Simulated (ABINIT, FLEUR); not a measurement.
A FLEUR input for a self-consistent single point of CaSi₃Pt (I4mm, 5 atoms in the cell) (DFT, LDA (Perdew-Zunger), all-electron FLAPW (FLEUR), scalar-relativistic valence):

Input of the input generator:

```
scf CaSi3Pt
&input film=f /
-3.9170753337 3.9170753337 9.1145591696
3.9170753337 -3.9170753337 9.1145591696
3.9170753337 3.9170753337 -9.1145591696
1.0
1.0 1.0 1.0

5
20 0.0020100000 0.0020100000 -0.0000000000
14 0.4024100000 0.4024100000 -0.0000000000
14 0.2613600000 0.7613600000 0.5000000000
14 0.7613600000 0.2613600000 0.5000000000
78 0.6442700000 0.6442700000 -0.0000000000

&comp jspins=1 /
&exco xctyp='pz' /
&kpt div1=9 div2=9 div3=9 /
&end /
```

```xml
<?xml version="1.0" encoding="UTF-8" standalone="no"?>
<fleurInput fleurInputVersion="0.39">
   <comment>
      scf CaSi3Pt                                                                                         
   </comment>
   <calculationSetup>
      <cutoffs Kmax="4.0" Gmax="16.0" GmaxXC="16.0" numbands="0"/>
      <scfLoop itmax="60" minDistance="0.00001" maxIterBroyd="15" imix="Anderson" alpha="0.05" precondParam="0.0" spinf="2.0"/>
      <coreElectrons ctail="T" frcor="F" kcrel="0" coretail_lmax="0"/>
      <xcFunctional name="pz" relativisticCorrections="F"/>
      <magnetism jspins="1"/>
      <soc l_soc="F" theta="0.0" phi="0.0" spav="F"/>
      <expertModes spex="0" secvar="F"/>
      <geometryOptimization l_f="T" forcealpha="1.0" forcemix="BFGS" epsdisp="0.00001" epsforce="0.00001"/>
      <ldaU l_linMix="F" mixParam="0.05" spinf="1.0"/>
   </calculationSetup>
   <cell>
      <bzIntegration valenceElectrons="38.0" mode="hist" fermiSmearingEnergy="0.00499791">
         <kPointListSelection listName="default-1"/>
         <!-- k-points included here -->
         <xi:include xmlns:xi="http://www.w3.org/2001/XInclude" href="kpts.xml"> </xi:include>
      </bzIntegration>
      <!-- symmetry operations included here -->
      <xi:include xmlns:xi="http://www.w3.org/2001/XInclude" href="sym.xml"> </xi:include>
      <bulkLattice scale="1.0">
         <bravaisMatrix>
            <row-1>   -3.9170753337000002     3.9170753337000002     9.1145591695999997</row-1>
            <row-2>    3.9170753337000002    -3.9170753337000002     9.1145591695999997</row-2>
            <row-3>    3.9170753337000002     3.9170753337000002    -9.1145591695999997</row-3>
         </bravaisMatrix>
      </bulkLattice>
   </cell>
   <atomSpecies>
      <species name="Calcium (Ca)" element="Ca" atomicNumber="20">
         <mtSphere radius="2.68" gridPoints="925" logIncrement="0.013"/>
         <atomicCutoffs lmax="10" lnonsphr="8"/>
         <electronConfig flipSpins="F">
            <coreConfig>(1s1/2) (2s1/2) (2p1/2) (2p3/2)</coreConfig>
            <valenceConfig>(3s1/2) (3p1/2) (3p3/2) (4s1/2)</valenceConfig>
         </electronConfig>
         <energyParameters s="4" p="4" d="3" f="4"/>
         <lo type="SCLO" l="0" n="3" eDeriv="0"/>
         <lo type="SCLO" l="1" n="3" eDeriv="0"/>
      </species>
      <species name="Silicon (Si)" element="Si" atomicNumber="14">
         <mtSphere radius="1.66" gridPoints="573" logIncrement="0.02"/>
         <atomicCutoffs lmax="6" lnonsphr="4"/>
         <electronConfig flipSpins="F">
            <coreConfig>(1s1/2) (2s1/2) (2p1/2) (2p3/2)</coreConfig>
            <valenceConfig>(3s1/2) (3p1/2) (3p3/2)</valenceConfig>
            <stateOccupation state="(3p1/2)" spinUp="0.3333333333333" spinDown="0.3333333333333"/>
            <stateOccupation state="(3p3/2)" spinUp="0.6666666666667" spinDown="0.6666666666667"/>
         </electronConfig>
         <energyParameters s="3" p="3" d="3" f="4"/>
      </species>
      <species name="Platinum (Pt)" element="Pt" atomicNumber="78">
         <mtSphere radius="2.54" gridPoints="877" logIncrement="0.015"/>
         <atomicCutoffs lmax="10" lnonsphr="8"/>
         <electronConfig flipSpins="F">
            <coreConfig>(1s1/2) (2s1/2) (2p1/2) (2p3/2) (3s1/2) (3p1/2) (3p3/2) (4s1/2) (3d3/2) (3d5/2) (4p1/2) (4p3/2) (5s1/2) (4d3/2) (4d5/2) (4f5/2) (4f7/2)</coreConfig>
            <valenceConfig>(5p1/2) (5p3/2) (6s1/2) (5d3/2) (5d5/2)</valenceConfig>
            <stateOccupation state="(6s1/2)" spinUp="0.5" spinDown="0.5"/>
            <stateOccupation state="(5d3/2)" spinUp="1.8" spinDown="1.8"/>
            <stateOccupation state="(5d5/2)" spinUp="2.7" spinDown="2.7"/>
         </electronConfig>
         <energyParameters s="6" p="6" d="5" f="5"/>
         <lo type="SCLO" l="1" n="5" eDeriv="0"/>
      </species>
   </atomSpecies>
   <atomGroups>
      <atomGroup species="Calcium (Ca)">
         <relPos label="                   1">.0020100000 .0020100000 .0000000000</relPos>
         <force calculate="T" relaxXYZ="TTT"/>
      </atomGroup>
      <atomGroup species="Silicon (Si)">
         <relPos label="                   2">.4024100000 .4024100000 .0000000000</relPos>
         <force calculate="T" relaxXYZ="TTT"/>
      </atomGroup>
      <atomGroup species="Silicon (Si)">
         <relPos label="                   3">.2613600000 -.2386400000 1.000/2.000</relPos>
         <relPos label="                   4">-.2386400000 .2613600000 1.000/2.000</relPos>
         <force calculate="T" relaxXYZ="TTT"/>
      </atomGroup>
      <atomGroup species="Platinum (Pt)">
         <relPos label="                   5">-.3557300000 -.3557300000 .0000000000</relPos>
         <force calculate="T" relaxXYZ="TTT"/>
      </atomGroup>
   </atomGroups>
   <output dos="F" band="F" slice="F">
      <checks vchk="F" cdinf="F"/>
      <bandDOS minEnergy="-.5*Htr" maxEnergy="0.5*Htr" sigma="0.015" storeEVData="T"/>
      <vacuumDOS vacdos="F" integ="F" star="F" nstars="0" locx1="0.0" locy1="0.0" locx2="0.0" locy2="0.0" nstm="0" tworkf="0.0"/>
      <unfoldingBand unfoldBand="F" supercellX="1" supercellY="1" supercellZ="1"/>
      <plotting iplot="0" polar="F">
         <plot TwoD="T" vec1="  1.0  0.0  0.0" vec2="  0.0  1.0  0.0" vec3="  0.0  0.0  1.0" zero="  0.0  0.0  0.0" file="plot"/>
      </plotting>
      <chargeDensitySlicing numkpt="0" minEigenval="0.0" maxEigenval="0.0" nnne="0" pallst="F"/>
      <specialOutput eonly="F"/>
      <magneticCircularDichroism mcd="F" energyLo="-10.0" energyUp="0.0"/>
   </output>
  <!-- We include the file relax.xml here to enable relaxations (see documentation) -->
  <xi:include xmlns:xi="http://www.w3.org/2001/XInclude" href="relax.xml"> <xi:fallback/> </xi:include>
</fleurInput>
```

**Question.** Translate this input to ABINIT.

**Answer.** One input that does it (others would too):

```
# CaSi3Pt, PseudoDojo nc-sr-04 LDA standard
pp_dirpath "./"
pseudos "Ca.upf, Si.upf, Pt.upf"
acell 10.6659339580 10.6659339580 10.6659339580
rprim
        -0.3672510395    0.3672510395    0.8545486223
         0.3672510395   -0.3672510395    0.8545486223
         0.3672510395    0.3672510395   -0.8545486223
natom 5
ntypat 3
znucl 20 14 78
typat 1 2 2 2 3
xred
         0.0020100000    0.0020100000    0.0000000000
         0.4024100000    0.4024100000    0.0000000000
         0.2613600000    0.7613600000    0.5000000000
         0.7613600000    0.2613600000    0.5000000000
         0.6442700000    0.6442700000    0.0000000000
ecut 42 Ha
occopt 3
tsmear 0.00499791
nband 27
kptopt 1
ngkpt 9 9 9
nshiftk 1
shiftk 0 0 0
nstep 60
tolvrs 1.0e-11
prtwf 0
prtden 0
enunit 2
```

Basis settings and potentials, where a program has them, do not carry over. This input uses DFT, LDA (PW92), plane waves, norm-conserving pseudopotentials (PseudoDojo nc-sr-04 LDA standard). LDA parametrisations can differ slightly between programs.

The starting cell comes from a database of computed structures (which also holds hypothetical and non-ambient phases and stackings), without a prior relaxation at this level. For this run, on top of that: lattice scaled by 0.98.
